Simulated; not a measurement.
## Tl: transverse stress against strain

Tl (hcp, P6_3/mmc, 31.476 Å³/atom at rest, c along z) under a strain ε along a direction in the basal plane (axis x), the other axes held. PBE in a plane-wave DFT program (PAW, default set), scalar-relativistic without spin-orbit coupling, 420 eV, 18×18×11 Γ-centred mesh, Fermi-Dirac smearing 0.10 eV; ions are relaxed within the symmetry of each cell. Stress is positive for a compressed cell.

Here s stands for strain and y for stress zz.

```
strain (%)  stress zz (GPa)
----------  ---------------
-1.50                  0.34
-1.00                  0.22
-0.50                  0.11
0.00                   0.00
0.50                  -0.11
1.00                  -0.21
1.50                  -0.31
3.00                      ?
```

Fit y of the 7 rows that show it with a straight line. Means: s 0, y 0.006. About the means, the sum of products is -1.5150 and the sum of squares of s is 7.0000; the slope is their ratio. Least squares gives y = 0.006 - 0.2164·s. Residuals (row less fit): 0.009, -0.002, -0.004, -0.006, -0.008, 0.000, 0.009; standard error 0.008 (degrees of freedom: 5). The slope gives the elastic constant C13 = 22 ± 0.3 GPa.

Task: What does the fit predict for y at s = 3.00, and how far is the calculated value from it?

Result: y = 0.006 - 0.2164 × 3.0 = -0.643 GPa. The calculation gives -0.58 GPa, 0.063 GPa above the prediction (6.8 % of the range of y in the table once this row is filled in). The row lies outside the fitted rows, so this is an extrapolation. From the scatter of the fitted rows alone, a prediction at this place has a standard error of 0.012 GPa, so the miss is 5.2 times that.

One order more, fitted to all 13 runs of the series, follows each within 0.01, so the miss is the next term of a smooth law. In a metal these values are sensitive to mesh and smearing; energies are taken to zero smearing, stresses follow the free energy. Rows are the converged runs of the series near zero and its far end; series whose fitted rows scatter by over a few per cent of the range, as at a crossing or softening among them, aren't shown in this form. Most that stay on the fit to the last digits aren't either.
